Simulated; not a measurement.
Cubic perovskite CsCaCl₃, treated with PBEsol+SOC (plane waves, PAW).

Numerical settings: plane-wave cutoff 520 eV, 6×6×6 k mesh, Fermi–Dirac smearing 0.01 eV, PAW data made under PBE.

A third-order Birch–Murnaghan fit to the energies gives V0 = 30.657 Å³/atom, B0 = 27.2 GPa, B′ = 4.7.

```csv
V (Å³/atom),P (GPa)
28.819,(withheld)
29.432,1.219
30.045,(withheld)
30.659,-0.001
31.272,(withheld)
31.885,-0.972
32.498,-1.381
```

### Question
Estimate the withheld pressures from this fit; the answers are the runs' own values.

### Answer

- 28.819, P (GPa): 1.943
- 30.045, P (GPa): 0.574
- 31.272, P (GPa): -0.514

The formula P = (3/2) B0 (x^(7/3) − x^(5/3)) [1 + (3/4)(B′ − 4)(x^(2/3) − 1)] with x = V0/V meets the computed pressures within 0.01 GPa when these rounded values are put in.

Measured, for comparison: equilibrium volume per atom 31.42 Å³/atom (temperature not stated, not corrected to a static lattice, from a published cell, temperature and pressure not stated; as tabulated in Moreira and Dias (2007), arXiv:cond-mat/0703451). Computed less measured: equilibrium volume per atom -2.4 %.

Note: the relaxation could not lower the start's symmetry, so the cell can be a saddle point above a distorted one.

Computed values are for the static lattice.

The result took around 5 core-minutes (rough).
